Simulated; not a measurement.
Seebeck coefficient (μV/K, mean over directions) of p-type BN (F-43m) against carrier density, PBEsol, rigid bands. Computed gap 4.30 eV; densities at which minority carriers matter at this gap, or further valleys turn the trend, are left out. Conductivity mass 0.69 mₑ (harmonic mean over directions), N_v = 8.8e19 cm⁻³ at 300 K.

```csv
hole density,300 K,500 K
1e16 cm⁻³,…,1058
1e17 cm⁻³,…,860
1e18 cm⁻³,596,661
3e18 cm⁻³,502,567
1e19 cm⁻³,399,463
3e19 cm⁻³,306,369
1e20 cm⁻³,208,268
3e20 cm⁻³,128,181
1e21 cm⁻³,64,101
```

Task: Complete the blanks.

Result: 
- 1e16 cm⁻³, 300 K: 993
- 1e17 cm⁻³, 300 K: 795

Rigid bands with a gap fixed in temperature, one relaxation time for all states, no polarons or phonon drag, and whether or not such doping can be reached. Spin-orbit coupling is left out.
